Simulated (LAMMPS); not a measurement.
Surface tension of liquid Si over temperature.

Model: classical MD, pair style edip, file Si.edip (LAMMPS).

```tsv
T (K)	surface tension	excess energy
1690	0.23 ± 0.03 N/m	0.26 J/m²
1940	0.24 ± 0.02 N/m	0.25 J/m²
2280	0.25 ± 0.01 N/m	0.25 J/m²
```

Uncertainties are statistical and leave out the potential's own error, which is large here: EDIP was fitted to bulk solid silicon and its defects, not to liquid surfaces, and its surface tension is far below the measured one. The slight rise with temperature is within the uncertainties.
